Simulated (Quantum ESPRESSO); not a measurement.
# A self-consistent single point of NiAuO2 (R-3m, 4 atoms in the cell) with Quantum ESPRESSO

Computed with LDA (PZ), GBRV 1.5 ultrasoft (LDA) pseudopotentials (plane waves; Quantum ESPRESSO).

Input:

```fortran
&control
 calculation = 'scf'
 prefix = 'niauo2'
 outdir = './tmp/'
 pseudo_dir = './'
 tprnfor = .true.
 tstress = .true.
/
&system
 ibrav = 5
 celldm(1) = 12.1398681934
 celldm(4) = 0.889059143781
 nat = 4
 ntyp = 3
 ecutwfc = 50
 ecutrho = 400
 occupations = 'smearing'
 smearing = 'gaussian'
 degauss = 0.0099958
 nspin = 2
 starting_magnetization(1) = 0.111
/
&electrons
 conv_thr = 1.0e-11
 mixing_beta = 0.3
/
ATOMIC_SPECIES
Ni    58.6934  ni_lda_v1.4.uspp.F.UPF
Au   196.9666  au_lda_v1.uspp.F.UPF
O     15.9990  o_lda_v1.2.uspp.F.UPF
ATOMIC_POSITIONS crystal
Ni    0.5000000000    0.5000000000    0.5000000000
Au    0.0000000000    0.0000000000    0.0000000000
O     0.8876690000    0.8876690000    0.8876690000
O     0.1123310000    0.1123310000    0.1123310000
K_POINTS automatic
8 8 8  0 0 0
```

Log, with long lists cut:

```
     G-vector sticks info
     --------------------
     sticks:   dense  smooth     PW     G-vecs:    dense   smooth      PW
     Sum        2145    1065    357                44697    15731    3073

     bravais-lattice index     =            5
     lattice parameter (alat)  =      12.1399  a.u.
     unit-cell volume          =     330.8330 (a.u.)^3
     number of atoms/cell      =            4
     number of atomic types    =            3
     number of electrons       =        41.00
     number of Kohn-Sham states=           25
     kinetic-energy cutoff     =      50.0000  Ry
     charge density cutoff     =     400.0000  Ry
     scf convergence threshold =      1.0E-11
     mixing beta               =       0.3000
     number of iterations used =            8  plain     mixing
     Exchange-correlation= SLA  PZ   NOGX NOGC
                           (   1   1   0   0   0   0   0)

     crystal axes: (cart. coord. in units of alat)
               a(1) = (   0.235522  -0.135978   0.962309 )
               a(2) = (   0.000000   0.271957   0.962309 )
               a(3) = (  -0.235522  -0.135978   0.962309 )

     reciprocal axes: (cart. coord. in units 2 pi/alat)
               b(1) = (  2.122947 -1.225684  0.346389 )
               b(2) = (  0.000000  2.451369  0.346389 )
               b(3) = ( -2.122947 -1.225684  0.346389 )

     ./ni_lda_v1.4.uspp.F.UPF
     Pseudo is Ultrasoft + core correction, Zval = 18.0
     Using radial grid of  865 points,  6 beta functions with:
     Q(r) pseudized with 10 coefficients,  rinner =    0.980   0.980   0.980
                                                       0.980   0.980

     ./au_lda_v1.uspp.F.UPF
     Pseudo is Ultrasoft + core correction, Zval = 11.0
     Using radial grid of  985 points,  7 beta functions with:
     Q(r) pseudized with  6 coefficients,  rinner =    1.900   1.900   1.900
                                                       1.900   1.900   1.900
                                                       1.900

     ./o_lda_v1.2.uspp.F.UPF
     Pseudo is Ultrasoft + core correction, Zval =  6.0
     Using radial grid of  737 points,  5 beta functions with:
     Q(r) pseudized with  8 coefficients,  rinner =    0.900   0.900   0.900
                                                       0.900   0.900

     atomic species   valence    mass     pseudopotential
     Ni               18.00    58.69340     Ni( 1.00)
     Au               11.00   196.96660     Au( 1.00)
     O                 6.00    15.99900     O ( 1.00)

     Starting magnetic structure
     atomic species   magnetization
     Ni              0.111
     Au              0.000
     O               0.000

     12 Sym. Ops., with inversion, found

   Cartesian axes

     site n.     atom                  positions (alat units)
         1        Ni     tau(   1) = (   0.0000000  -0.0000000   1.4434641  )
         2        Au     tau(   2) = (   0.0000000   0.0000000   0.0000000  )
         3        O      tau(   3) = (   0.0000000  -0.0000000   2.5626367  )
         4        O      tau(   4) = (   0.0000000  -0.0000000   0.3242915  )

     number of k points=    65  Gaussian smearing, width (Ry)=  0.0100
                       cart. coord. in units 2pi/alat
        k(    1) = (   0.0000000   0.0000000   0.0000000), wk =   0.0019531
        k(    2) = (  -0.2653684  -0.1532105   0.0432986), wk =   0.0117188
        k(    3) = (  -0.5307369  -0.3064211   0.0865972), wk =   0.0117188
   [... 62 lines left out ...]

     Dense  grid:    44697 G-vectors     FFT dimensions: (  80,  80,  80)

     Smooth grid:    15731 G-vectors     FFT dimensions: (  60,  60,  60)

     Initial potential from superposition of free atoms

     starting charge      38.9999, renormalised to      41.0000

     Self-consistent Calculation

     iteration #  1     ecut=    50.00 Ry     beta= 0.30
     Davidson diagonalization with overlap
     ethr =  1.00E-02,  avg # of iterations =  3.0

     total energy              =    -517.70270038 Ry
     estimated scf accuracy    <      15.80740028 Ry

     total magnetization       =     1.16 Bohr mag/cell
     absolute magnetization    =     1.39 Bohr mag/cell

     iteration #  2     ecut=    50.00 Ry     beta= 0.30
     Davidson diagonalization with overlap
     ethr =  1.00E-02,  avg # of iterations =  3.2

     total energy              =    -519.99859015 Ry
     estimated scf accuracy    <      16.53499617 Ry

     total magnetization       =     2.33 Bohr mag/cell
     absolute magnetization    =     2.39 Bohr mag/cell

     iteration #  3     ecut=    50.00 Ry     beta= 0.30
     Davidson diagonalization with overlap
     ethr =  1.00E-02,  avg # of iterations =  2.0

     total energy              =    -522.14254793 Ry
     estimated scf accuracy    <       5.13884062 Ry

     total magnetization       =     0.34 Bohr mag/cell
     absolute magnetization    =     0.43 Bohr mag/cell

   [... 17 blocks of this kind left out ...]

     iteration # 21     ecut=    50.00 Ry     beta= 0.30
     Davidson diagonalization with overlap
     ethr =  1.68E-13,  avg # of iterations =  2.0

     total energy              =    -522.54350845 Ry
     estimated scf accuracy    <          2.0E-11 Ry

     total magnetization       =     0.65 Bohr mag/cell
     absolute magnetization    =     0.68 Bohr mag/cell

     iteration # 22     ecut=    50.00 Ry     beta= 0.30
     Davidson diagonalization with overlap
     ethr =  1.00E-13,  avg # of iterations =  1.5

     Magnetic moment per site  (integrated on atomic sphere of radius R)
     atom   1 (R=0.130)  charge= 15.4643  magn=  0.5105
     atom   2 (R=0.134)  charge=  6.6781  magn= -0.0067
     atom   3 (R=0.130)  charge=  5.3919  magn=  0.0629
     atom   4 (R=0.130)  charge=  5.3919  magn=  0.0629

     End of self-consistent calculation

     Number of k-points >= 100: set verbosity='high' to print the bands.

     the Fermi energy is    10.4838 ev

!    total energy              =    -522.54350845 Ry
     estimated scf accuracy    <          1.8E-12 Ry
     smearing contrib. (-TS)   =      -0.00174235 Ry
     internal energy E=F+TS    =    -522.54176610 Ry

     The total energy is F=E-TS. E is the sum of the following terms:
     one-electron contribution =    -330.56823903 Ry
     hartree contribution      =     193.05704420 Ry
     xc contribution           =    -111.04779354 Ry
     ewald contribution        =    -273.98277773 Ry

     total magnetization       =     0.65 Bohr mag/cell
     absolute magnetization    =     0.68 Bohr mag/cell

     convergence has been achieved in  22 iterations

     Forces acting on atoms (cartesian axes, Ry/au):

     atom    1 type  1   force =    -0.00000000    0.00000000    0.00000000
     atom    2 type  2   force =     0.00000000   -0.00000000   -0.00000000
     atom    3 type  3   force =     0.00000000   -0.00000000   -0.02605685
     atom    4 type  3   force =     0.00000000    0.00000000    0.02605685

     Total force =     0.036850     Total SCF correction =     0.000001

          total   stress  (Ry/bohr**3)                   (kbar)     P=     -206.54
  -0.00133665   0.00000000   0.00000000         -196.63        0.00        0.00
   0.00000000  -0.00133665  -0.00000000            0.00     -196.63       -0.00
   0.00000000  -0.00000000  -0.00153872            0.00       -0.00     -226.35

   JOB DONE.
```

The run converged in 22 iterations.

The starting cell comes from a database of computed structures (which also holds hypothetical and non-ambient phases and stackings), without a prior relaxation at this level. Its lattice was rescaled by a random factor within 2.5 % of one. With one magnetic atom in the cell only a parallel order is possible. With a pressure of about -21 GPa the cell is away from its equilibrium volume at this level.

Cost on one core of a shared machine: roughly 20 min.
